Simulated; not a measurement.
Base system: Zr in the hcp (Mg type) structure (space group P6_3/mmc, No. 194; a = 3.2313 Å, c = 5.1730 Å). Axes: x lies along a and z along c of the hexagonal cell.

Computed with PBE/PAW, without spin-orbit coupling.

Free-standing slabs (1 atom(s) a layer) normal to the z axis with 15 Å of vacuum; in-plane cell held at bulk.

One change was made to it. Results:

The excess energy per area of both faces (slab less bulk energy over the cell's area: twice a surface energy) amounts to 3.23 J/m² (uncertain by up to 0.05 J/m²); the shortest interatomic distance decreases by 0.0766 Å, from 3.189 Å to 3.113 Å.

Name the change that was made.
A. 5 layers
B. 3 layers
C. 6 layers
D. 7 layers

B, 3 layers. For comparison, the shortest interatomic distance in the other runs: 5 layers gives 3.051 Å; 7 layers gives 3.059 Å; 6 layers gives 3.060 Å.

The excess energy carries the mismatch between the slab's and the bulk's meshes. Whether these cells are dynamically stable was not tested. All final runs are without spin polarisation.
